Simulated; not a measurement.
Start from MgTe in the zinc blende structure (space group F-43m, No. 216; a = 6.439 Å). Axes: x, y, z lie along the cube axes.

All numbers come from Kohn–Sham DFT with the PBEsol functional, run with PAW and 420 eV plane waves, scalar-relativistic without spin-orbit coupling.

Strains are applied to the cell and any free atomic positions relax.

One change was made to it. Results:

| quantity | base | after |
|---|---|---|
| valence-band top at Γ (three highest levels, from the VBM) | 0.00, 0.00, 0.00 eV | 0.00, 0.00, -0.03 eV |
| energy relative to the base (free energy F) | 0 meV/atom | +0.5 meV/atom |

**Question.** Which change produced these results?
(A) uniaxial strain ε_zz = −3.00 %
(B) uniaxial strain ε_zz = −2.50 %
(C) uniaxial strain ε_zz = +1.00 %
(D) uniaxial strain ε_zz = +3.00 %
(E) uniaxial strain ε_zz = −2.00 %

**Answer.** C, uniaxial strain ε_zz = +1.00 %. For comparison, the valence-band top at Γ in the other runs: uniaxial strain ε_zz = +3.00 % gives 0.00, 0.00, -0.09 eV; uniaxial strain ε_zz = −2.50 % gives 0.00, -0.07, -0.07 eV; uniaxial strain ε_zz = −2.00 % gives 0.00, -0.05, -0.05 eV; uniaxial strain ε_zz = −3.00 % gives 0.00, -0.08, -0.08 eV.

Spin-orbit coupling, missing from the scalar runs, can matter with Te. The levels and masses belong to the bands next to the band gap. No phonon test of stability was made.
